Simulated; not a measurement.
```
CELL_PARAMETERS angstrom
      3.21633     0.00000     0.00000
      0.00000     4.54853     0.00000
      0.00000     0.00000     6.31680
ATOMIC_POSITIONS crystal
  Si 0.00000 0.99369 0.00000
  C  0.50000 0.21118 0.00000
  Ga 0.50000 0.49661 0.24036
  N  0.00000 0.76352 0.23629
  Ga 0.00000 0.01195 0.50000
  N  0.50000 0.26294 0.50000
  Ga 0.50000 0.49661 0.75964
  N  0.00000 0.76352 0.76371
```

Computed with PBE (plane waves to 420 eV, PAW). Spin–orbit coupling is left out; PBE gaps are too small against experiment. Its k-point mesh 7×5×4, Fermi–Dirac width 0.01 eV.

This cell holds two materials in layers. Name them, and give its gap.

A (110) superlattice of 1 layers of SiC and 3 of GaN (both in the zinc blende type), in-plane lattice that of GaN; the cell holds Si1C1Ga3N3 (GaN held in this type, which need not be the stable form).
```
Property                                                                               Result
----------------------------------------------------------------------  ---------------------
strain of bulk SiC held on this lattice, in plane and along the normal  +3.85 %, then -0.88 %
PBE gap of the superlattice over the mesh and listed points off it                    1.81 eV
```
